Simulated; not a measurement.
Subject: the energy of the reaction as written. Reaction: cell B + 32 NiSi (Pnma) → cell A + 64 Si (diamond). A negative value means that the right-hand side lies lower.

Cell A: a supercell of 64 sites of NiSi (Pnma) with Al on a Si site (2 Si at 2.70 Å); an odd number of electrons; spin state with PBE: no moments, k-point mesh 4×2×2.
```yaml
crystal:
  lattice:
    - [6.74586, 0.00000, 0.00000]
    - [0.00000, 10.31419, 0.00000]
    - [0.00000, 0.00000, 11.24233]
  atoms:
    - { symbol: Si, position: [0.37810, 0.40995, 0.29304] }
    - { symbol: Si, position: [0.12500, 0.08927, 0.20705] }
    - { symbol: Si, position: [0.12500, 0.33904, 0.04272] }
    - { symbol: Si, position: [0.37410, 0.16149, 0.45855] }
    - { symbol: Ni, position: [0.12500, 0.25437, 0.34181] }
    - { symbol: Ni, position: [0.37618, 0.24593, 0.15567] }
    - { symbol: Ni, position: [0.37557, 0.49571, 0.09409] }
    - { symbol: Ni, position: [0.12500, 0.00467, 0.40567] }
    - { symbol: Si, position: [0.37299, 0.41031, 0.78982] }
    - { symbol: Si, position: [0.12500, 0.08325, 0.71183] }
    - { symbol: Si, position: [0.12500, 0.33968, 0.53777] }
    - { symbol: Si, position: [0.37643, 0.16076, 0.95843] }
    - { symbol: Ni, position: [0.12500, 0.25301, 0.84696] }
    - { symbol: Ni, position: [0.35646, 0.24181, 0.65866] }
    - { symbol: Ni, position: [0.36467, 0.49888, 0.59427] }
    - { symbol: Ni, position: [0.12500, 0.00343, 0.90732] }
    - { symbol: Si, position: [0.37482, 0.91112, 0.29144] }
    - { symbol: Si, position: [0.12500, 0.58894, 0.20760] }
    - { symbol: Si, position: [0.12500, 0.83870, 0.04280] }
    - { symbol: Si, position: [0.37501, 0.66160, 0.45763] }
    - { symbol: Ni, position: [0.12500, 0.75462, 0.34315] }
    - { symbol: Ni, position: [0.37557, 0.74568, 0.15577] }
    - { symbol: Ni, position: [0.37555, 0.99556, 0.09365] }
    - { symbol: Ni, position: [0.12500, 0.50518, 0.40422] }
    - { symbol: Si, position: [0.37668, 0.91031, 0.79238] }
    - { symbol: Si, position: [0.12500, 0.59204, 0.71149] }
    - { symbol: Si, position: [0.12500, 0.83956, 0.54156] }
    - { symbol: Si, position: [0.37555, 0.66014, 0.95810] }
    - { symbol: Ni, position: [0.12500, 0.75544, 0.84554] }
    - { symbol: Ni, position: [0.37569, 0.74657, 0.65596] }
    - { symbol: Ni, position: [0.37630, 0.99520, 0.59418] }
    - { symbol: Ni, position: [0.12500, 0.50396, 0.90704] }
    - { symbol: Si, position: [0.87190, 0.40995, 0.29304] }
    - { symbol: Si, position: [0.62500, 0.08901, 0.20798] }
    - { symbol: Si, position: [0.62500, 0.34006, 0.04115] }
    - { symbol: Si, position: [0.87590, 0.16149, 0.45855] }
    - { symbol: Ni, position: [0.62500, 0.25288, 0.34300] }
    - { symbol: Ni, position: [0.87382, 0.24593, 0.15567] }
    - { symbol: Ni, position: [0.87443, 0.49571, 0.09409] }
    - { symbol: Ni, position: [0.62500, 0.00454, 0.40576] }
    - { symbol: Si, position: [0.87701, 0.41031, 0.78982] }
    - { symbol: Si, position: [0.62500, 0.09306, 0.70625] }
    - { symbol: Al, position: [0.62500, 0.33904, 0.55057] }
    - { symbol: Si, position: [0.87357, 0.16076, 0.95843] }
    - { symbol: Ni, position: [0.62500, 0.25521, 0.84252] }
    - { symbol: Ni, position: [0.89354, 0.24181, 0.65866] }
    - { symbol: Ni, position: [0.88533, 0.49888, 0.59427] }
    - { symbol: Ni, position: [0.62500, 0.00459, 0.90565] }
    - { symbol: Si, position: [0.87518, 0.91112, 0.29144] }
    - { symbol: Si, position: [0.62500, 0.58961, 0.20810] }
    - { symbol: Si, position: [0.62500, 0.83883, 0.04077] }
    - { symbol: Si, position: [0.87499, 0.66160, 0.45763] }
    - { symbol: Ni, position: [0.62500, 0.75553, 0.34354] }
    - { symbol: Ni, position: [0.87443, 0.74568, 0.15577] }
    - { symbol: Ni, position: [0.87445, 0.99556, 0.09365] }
    - { symbol: Ni, position: [0.62500, 0.50763, 0.40468] }
    - { symbol: Si, position: [0.87332, 0.91031, 0.79238] }
    - { symbol: Si, position: [0.62500, 0.58705, 0.70397] }
    - { symbol: Si, position: [0.62500, 0.83978, 0.54147] }
    - { symbol: Si, position: [0.87445, 0.66014, 0.95810] }
    - { symbol: Ni, position: [0.62500, 0.75237, 0.84294] }
    - { symbol: Ni, position: [0.87431, 0.74657, 0.65596] }
    - { symbol: Ni, position: [0.87370, 0.99520, 0.59418] }
    - { symbol: Ni, position: [0.62500, 0.50356, 0.90381] }
```

Cell B: a supercell of 64 sites of Si (diamond, Fd-3m) with Al on a Si site (4 Si at 2.43 Å); an odd number of electrons; spin state with PBE: no moments, k-point mesh 2×2×2.
```xyz
64
Lattice="10.9400 0.0000 0.0000 0.0000 10.9400 0.0000 0.0000 0.0000 10.9400" Properties=species:S:1:pos:R:3 pbc="T T T"
Si     1.3711     4.1061     1.3674
Si     0.0027    -0.0027     2.7377
Si     1.3711     1.3674     4.1061
Si     0.0027     2.7377    -0.0027
Si     4.0901     4.0952     4.0952
Si     2.7385     0.0082     0.0082
Si     4.1025     1.3675     1.3675
Si     2.7385     2.7268     2.7268
Si     1.3602     4.0952     6.8251
Si    -0.0082     0.0082     8.2015
Si     1.3711     1.3676     9.5689
Si    -0.0082     2.7268     5.4735
Si     4.1149     4.0952     9.5798
Si     2.7381    -0.0075     5.4731
Si     4.1025     1.3675     6.8375
Si     2.7381     2.7425     8.2019
Si     1.3711     9.5689     1.3676
Si    -0.0082     5.4735     2.7268
Si     1.3602     6.8251     4.0952
Si    -0.0082     8.2015     0.0082
Si     4.1149     9.5798     4.0952
Si     2.7381     5.4731    -0.0075
Si     4.1025     6.8375     1.3675
Si     2.7381     8.2019     2.7425
Si     1.3602     9.5798     6.8499
Si     0.0075     5.4731     8.2019
Si     1.3602     6.8499     9.5798
Si     0.0075     8.2019     5.4731
Si     4.0901     9.5798     9.5798
Si     2.7010     5.4360     5.4360
Al     4.1025     6.8375     6.8375
Si     2.7010     8.2390     8.2390
Si     6.8339     4.1061     1.3676
Si     5.4665     0.0082     2.7268
Si     6.8339     1.3676     4.1061
Si     5.4665     2.7268     0.0082
Si     9.5723     4.1061     4.1061
Si     8.2023    -0.0027    -0.0027
Si     9.5725     1.3675     1.3675
Si     8.2023     2.7377     2.7377
Si     6.8448     4.0952     6.8499
Si     5.4669    -0.0075     8.2019
Si     6.8339     1.3674     9.5689
Si     5.4669     2.7425     5.4731
Si     9.5726     4.1061     9.5689
Si     8.2132     0.0082     5.4735
Si     9.5725     1.3675     6.8375
Si     8.2132     2.7268     8.2015
Si     6.8339     9.5689     1.3674
Si     5.4669     5.4731     2.7425
Si     6.8448     6.8499     4.0952
Si     5.4669     8.2019    -0.0075
Si     9.5726     9.5689     4.1061
Si     8.2132     5.4735     0.0082
Si     9.5725     6.8375     1.3675
Si     8.2132     8.2015     2.7268
Si     6.8448     9.5798     6.8251
Si     5.5040     5.4360     8.2390
Si     6.8448     6.8251     9.5798
Si     5.5040     8.2390     5.4360
Si     9.5723     9.5689     9.5689
Si     8.1975     5.4731     5.4731
Si     9.5725     6.8375     6.8375
Si     8.1975     8.2019     8.2019
```

Reference: Si (diamond, Fd-3m), 64 atoms in the cell, the relaxed perfect crystal repeated, atoms not moved again, k-point mesh 2×2×2 on the run's own vectors.

Reference: NiSi (Pnma), 64 atoms in the cell, the relaxed perfect crystal repeated, atoms not moved again; spin state with PBE: no moments, k-point mesh 4×2×2 on the run's own vectors.

Plane-wave PAW calculations with the program, its default PAW set, cutoff 420 eV, 500 eV for r2SCAN. The structures are at rest with PBE, within the held lattices; other levels are single points on them. Neutral cells; Fermi-Dirac smearing of at most 0.05 eV in the solids, energies taken to zero width. The lattices are those relaxed with PBE, so at other levels the solids can be strained, which adds to the spread. Larger cells are relaxed from a start prepared with the learned potential CHGNet, on a coarser mesh till forces fall under 0.03 eV/Å, which some starts already meet. A dispersion term (D3(BJ), or D4 for r2SCAN) was computed beside these levels and is taken off wherever the name lacks it. The PAW files were made for PBE and serve at the other functionals too. Space groups of crystals are read within 0.01 Å. Nuclei at rest; no vibrational terms. No structure search was made; lower ones may exist. Values are for these cell sizes. Cell A has symmetry Pm within 0.02 Å and got no random move, so less symmetric positions, which may lie lower, weren't tried.

Problem. Predict the value from r2SCAN.

Solution. -1.06 eV, for cell B + 32 NiSi (Pnma) → cell A + 64 Si (diamond).

Problem. List the value at the remaining levels and say how far they part.

Solution. 
```csv
Method,value (eV),less r2SCAN
PBE,-0.93,0.13
```

The levels shown span 0.13 eV, from r2SCAN (-1.06) to PBE (-0.93).
